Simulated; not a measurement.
A self-consistent single point of In2Ag (I4/mcm, 6 atoms in the cell) with the unnamed code.

Level of theory: LDA (PW92) with spin-orbit coupling, PAW files made with PBE (plane waves; the unnamed code).

```yaml
crystal:
  lattice:
    - [-3.47150, 3.47150, 2.78740]
    - [3.47150, -3.47150, 2.78740]
    - [3.47150, 3.47150, -2.78740]
  atoms:
    - { symbol: In, position: [0.34544, 0.15456, 0.50000] }
    - { symbol: In, position: [0.65456, 0.84544, 0.50000] }
    - { symbol: In, position: [0.15456, 0.65456, 0.80912] }
    - { symbol: In, position: [0.84544, 0.34544, 0.19088] }
    - { symbol: Ag, position: [0.75000, 0.75000, 0.00000] }
    - { symbol: Ag, position: [0.25000, 0.25000, 0.00000] }
```

Reference input (self-consistent single point, DFT, LDA (PW92), plane waves, PAW files made with PBE): kpoints.mp_grid.grid = 5 5 5; hamiltonian.xc = lda; hamiltonian.pseudopotentials = {kind: paw} (the program's default PAW files); scf.occupations.method = fermi_dirac; scf.occupations.width = 0.0073 Ry. This run's input differs from it in these lines:

Unnamed-code input:
```diff
@@ -19,3 +19,6 @@
     paw: { folder: ./paw }
-    kind: paw
+    kind: paw_fr
+magnetization:
+  noncollinear: true
+  spin_orbit: true
 scf:
```

Output, abridged:

```
SCF iter   1: F=—  HF=-36760.104530 eV  |F-HF|=—  |Δ(HF+E_count)|=         —  Δρ=8.56e-2  dr2=1.35e1  dr2_m=0.00e0 (ungated)  ethr=3.10e-3  |M|=0.00e0 ∫|m|=0.00e0 μB  |m|>n=0.0e0 m-floor=0.0e0 τ_xc=0.0e0  β_m=0.30  ⟨swp⟩=6.1  Hψ=4403  notcnv=0  defer=40
all-band conjugate gradients solve this SCF's bands
preconditioner: auto → Kerker (q_TF=auto, 2.552 Å⁻¹)
spin=Noncollinear: Kerker preconditioning applied to the charge; magnetization (m_x, m_y, m_z) channels mix plain (no charge-response kernel on spin).
   [... lines left out ...]
SCF iter   8: F=—  HF=-36757.476981 eV  |F-HF|=—  |Δ(HF+E_count)|=   1.30e-5  Δρ=1.87e-5  dr2=1.07e-6  dr2_m=0.00e0 (ungated)  ethr=2.16e-8  |M|=0.00e0 ∫|m|=0.00e0 μB  |m|>n=0.0e0 m-floor=0.0e0 τ_xc=0.0e0  β_m=0.98  ⟨swp⟩=2.1  Hψ=1171  notcnv=0  defer=106
SCF iter   9: F=-36757.476980 eV  HF=-36757.476980 eV  |F-HF|=3.44e-8  |Δ(HF+E_count)|=   2.18e-7  Δρ=3.76e-6  dr2=4.01e-8  dr2_m=0.00e0 (ungated)  ethr=1.11e-10  |M|=0.00e0 ∫|m|=0.00e0 μB  |m|>n=0.0e0 m-floor=0.0e0 τ_xc=0.0e0  ⟨swp⟩=9.2  Hψ=4643  notcnv=0
SCF 1 converged in 9 iterations: F = -36757.476980 eV  dr2 = 4.01e-8
Magnetization: |M| = 0.0000 μB,  M = (+0.0000, +0.0000, +0.0000) μB
Absolute magnetization: 0.0000 μB (∫|m|)
  site 0: m = (+0.0000, +0.0000, +0.0000) μB, |m| = 0.0000 μB  (R = 1.23 Å)
  site 1: m = (+0.0000, +0.0000, +0.0000) μB, |m| = 0.0000 μB  (R = 1.23 Å)
  site 2: m = (+0.0000, +0.0000, +0.0000) μB, |m| = 0.0000 μB  (R = 1.23 Å)
  site 3: m = (+0.0000, +0.0000, +0.0000) μB, |m| = 0.0000 μB  (R = 1.23 Å)
  site 4: m = (+0.0000, +0.0000, +0.0000) μB, |m| = 0.0000 μB  (R = 1.15 Å)
  site 5: m = (+0.0000, +0.0000, +0.0000) μB, |m| = 0.0000 μB  (R = 1.15 Å)
Free energy (F): -36757.476980 eV
Internal energy: -36757.384581 eV  (E = F + TS)
E sigma→0 (E₀):  -36757.430781 eV
Entropy (-TS):   -0.092399 eV (-15.400 meV/atom)
Fermi energy:    12.025686 eV
   [... lines left out ...]
  atom   6  Ag     0.00000000     0.00000000     0.00000000
--- Stress (GPa, compression-positive) ---
       -4.639051       0.000000      -0.000000
        0.000000      -4.639051      -0.000000
        0.000000       0.000000      -3.098308
  P = ⅓ Tr σ = -4.1255 GPa (-41.255 kbar)
  The stress holds the Pulay correction. Without it, at fixed plane waves, as pw.x and ABINIT print it: P = -4.1900 GPa
```

The run converged in 9 iterations. Against the reference run the pressure goes from -3.98 to -4.13 GPa and the largest force moves little (0.015 to 0.012 eV/Å).

The starting cell comes from a database of computed structures (which also holds hypothetical and non-ambient phases and stackings), without a prior relaxation at this level. With a pressure of about -4 GPa the cell is away from its equilibrium volume at this level. The unnamed code's pressure includes its estimate of the finite-basis (Pulay) stress.

Cost on one core of a shared machine: roughly 40 s.
